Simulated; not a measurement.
**WSi₂: finite-temperature simulation (300 K)**

System: WSi2 (C11b type), cell Si36W18, with the crystal as the starting point, held near 7 GPa [in the run: it stayed crystalline; mean temperature 293 K (target 300 K); density 9.95 g/cm³].

Calculation: PBE (plane waves, PAW).

* **number of atoms**: 54
* **time step**: 2.0 fs; target pressure 7 GPa
* **sampled time**: 2.5 ps (NVE); in preparation the cell's angles were held
* **plane-wave cutoff**: 420 eV
* **k-points**: 2x2x2 mesh shifted by half a step
* **Fermi-Dirac width**: 0.086 eV
* **spin**: not polarised; no spin-orbit coupling

| Property | Value |
|---|---|
| mean temperature | 293 ± 1 K |
| mean pressure | 7.05 GPa |
| volume per atom | 13.3 Å³ |
| density | 9.95 g/cm³ |
| first peak of g(Si-Si) | 2.61 Å, height 7.4 |
| first minimum of g(Si-Si) | near 2.9 Å |
| first peak of g(Si-W) | 2.61 Å, height 15.3 |
| first minimum of g(Si-W) | near 3.3 Å (within a stretch where g is nil) |
| coordination of Si (bonds up to Si-Si 2.90, Si-W 3.30 Å) | 10.00 (10-fold 100 %) |
| coordination of W (bonds up to Si-W 3.30 Å) | 10.00 (10-fold 100 %) |
| Si-Si-W angle | mean 98°, spread 44°, most frequent near 62° |
| W-Si-W angle | mean 102°, spread 22°, most frequent near 118° |
| Si-Si-Si angle | mean 102°, spread 22°, most frequent near 118° |
| Si-W-Si angle | mean 100°, spread 36°, most frequent near 62° |
| state | no diffusion is seen within 2.5 ps, and the crystal keeps its order |
| mean vibrational (phonon) frequency | 8.2 THz |
| list of vibrational (phonon) peaks (above a quarter of the tallest; of peaks within two resolution widths the taller alone) | 5.4, 8.2, 11.1, 13.8 THz (resolution 0.8 THz) |

Preparation at the same level, by Langevin dynamics: warm 0.08 ps from 600 K to 300 K; settle 0.58 ps at 300 K, volume free; hold 0.12 ps at 300 K. A crystal that survives a few picoseconds in a small periodic cell needn't be the stable phase at this temperature. On the run's last frame a denser k-mesh moved the forces by 0.055 eV/Å rms, the static pressure by 0.09 GPa and the free energy by 2 meV/atom, which is about how far such values are converged. Warnings of the run: stress scf threshold loose, symmetry auto disabled.

The run lasts picoseconds, in a cell of about a nanometre.
